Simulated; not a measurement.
**Variants of one calculation on Ti₃SiC₂ (P6_3/mmc, 12 atoms in the cell)**

```cif
data_C4Si2Ti6
_chemical_formula_sum 'Ti6 Si2 C4'
_space_group_name_H-M_alt 'P 1'
_space_group_IT_number 1
_cell_length_a 3.06952
_cell_length_b 3.06952
_cell_length_c 17.69288
_cell_angle_alpha 90.000
_cell_angle_beta 90.000
_cell_angle_gamma 120.000
loop_
_space_group_symop_operation_xyz
  'x, y, z'
loop_
_atom_site_label
_atom_site_type_symbol
_atom_site_fract_x
_atom_site_fract_y
_atom_site_fract_z
_atom_site_occupancy
Ti1 Ti 0.66667 0.33333 0.36492 1
Ti2 Ti 0.33333 0.66667 0.63508 1
Ti3 Ti 0.33333 0.66667 0.86492 1
Ti4 Ti 0.66667 0.33333 0.13508 1
Ti5 Ti 0.00000 0.00000 0.50000 1
Ti6 Ti 0.00000 0.00000 0.00000 1
Si1 Si 0.00000 0.00000 0.75000 1
Si2 Si 0.00000 0.00000 0.25000 1
C1 C 0.33333 0.66667 0.42751 1
C2 C 0.66667 0.33333 0.57249 1
C3 C 0.66667 0.33333 0.92751 1
C4 C 0.33333 0.66667 0.07249 1
```

Base run A: the program with PBE, PAW files, self-consistent single point.

Its settings: basis.ecutwfc = 30.9 Ry; kpoints.mp_grid.grid = 7 7 1; hamiltonian.xc = pbe; hamiltonian.pseudopotentials = {kind: paw} (the program's default PAW files); scf.occupations.method = methfessel_paxton; scf.occupations.width = 0.0073 Ry.

The starting cell comes from a database of computed structures (which also holds hypothetical and non-ambient phases and stackings), without a prior relaxation at this level. Spin polarisation is off. The program's pressure includes its estimate of the finite-basis (Pulay) stress. Without a gap this mesh is coarse (it stands for a supercell whose shortest vector is 18 Å).

ΔF is the free energy per atom less that of run A. 

Run A gave: pressure (GPa) 0.74; largest force (eV/Å) 0.107; k-points 8.

Runs:
- B: kpoints.mp_grid.grid: 7 7 1 → 5 5 1
- C: crystal.symmetry.detect: default → false
- D: kpoints.mp_grid.grid: 7 7 1 → 8 8 2
- E: scf.convergence.dr2_threshold: default (1e-07 eV) → 1e-05 eV
- F: scf.mixing.algorithm: default (the program chose MSR1) → broyden; scf.mixing.beta: default → 0.02
- G: scf.mixing.preconditioner: default (the program chose Kerker) → kerker; scf.mixing.q_tf: default → 3
- H: scf.mixing.algorithm: default (the program chose MSR1) → msr1

Problem. What does run D change against A?

Solution. The free energy goes up by 3.2 meV/atom, the pressure stays near 0.68 GPa while the zz stress (positive for compression) goes from 0.37 to 0.77 GPa and the largest force goes from 0.107 to 0.043 eV/Å.

| run | ΔF (meV/atom) | pressure (GPa) | largest force (eV/Å) | k-points |
|---|---|---|---|---|
| A | 0.00 | 0.74 | 0.107 | 8 |
| B | -5.3 | 0.60 | 0.167 | 5 |
| C | 0.00 | 0.74 | 0.107 | 25 |
| D | 3.2 | 0.68 | 0.043 | 20 |
| E | 0.00 | 0.74 | 0.107 | 8 |
| F | 0.00 | 0.74 | 0.107 | 8 |
| G | 0.00 | 0.74 | 0.107 | 8 |
| H | 0.00 | 0.74 | 0.107 | 8 |

Keys are those of the program.
